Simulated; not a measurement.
# A computed series for Sb2Te3: pressure series

The parent structure is Sb2Te3 in the Bi2Te3 type structure (space group R-3m, No. 166; a = 4.2761 Å, c = 29.8248 Å (hexagonal axes)).

Cell and atoms are relaxed at each pressure.

The values are results of PBE-D3(BJ), PAW, 420 eV (no SOC), not measurements.

Notes on the quantities. enthalpy: H = E + PV relative to the base's energy.

```tsv
case	enthalpy	density
base	–	6.61 g/cm³
pressure −1 GPa	-0.20 eV/atom	(withheld)
pressure 1.5 GPa	+0.29 eV/atom	6.83 g/cm³
pressure 3 GPa	+0.57 eV/atom	(withheld)
pressure 5 GPa	+0.94 eV/atom	(withheld)
pressure 7.5 GPa	+1.38 eV/atom	7.51 g/cm³
pressure 10 GPa	+1.80 eV/atom	(withheld)
```

Task: Fill in the withheld entries from the trend.

Result: 
- pressure −1 GPa, density: 6.42 g/cm³
- pressure 3 GPa, density: 7.02 g/cm³
- pressure 5 GPa, density: 7.24 g/cm³
- pressure 10 GPa, density: 7.77 g/cm³

The mesh was chosen for an insulator and is coarse for the gapless case. Load acts through the strain it causes; cell and atoms are relaxed under it. Stability against distortions was not tested. No other phases were tried under pressure. All final runs are without spin polarisation.
